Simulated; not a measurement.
Consider Mg3Sb2 (space group P-3m1, No. 164; a = 4.5959 Å, c = 7.2716 Å).

Levels (PAW): PBE (420 eV, without spin-orbit coupling); HSE06 (420 eV, scalar-relativistic without spin-orbit coupling).

The geometry is relaxed with PBE.

- PBE band gap = 0.15 eV

How does going to HSE06 change the band gap?

The band gap rises by 0.45 eV (0.15 eV → 0.60 eV).

Single points use the geometry relaxed with PBE. The hybrid gap comes from the SCF mesh plus the semilocal run's edge points and a few special points and is an upper bound. Spin-orbit coupling, missing from the scalar runs, can matter with Sb. Stability against distortions was not tested. A zero or small gap of Mg3Sb2 can be the functional's error rather than a property of the material.
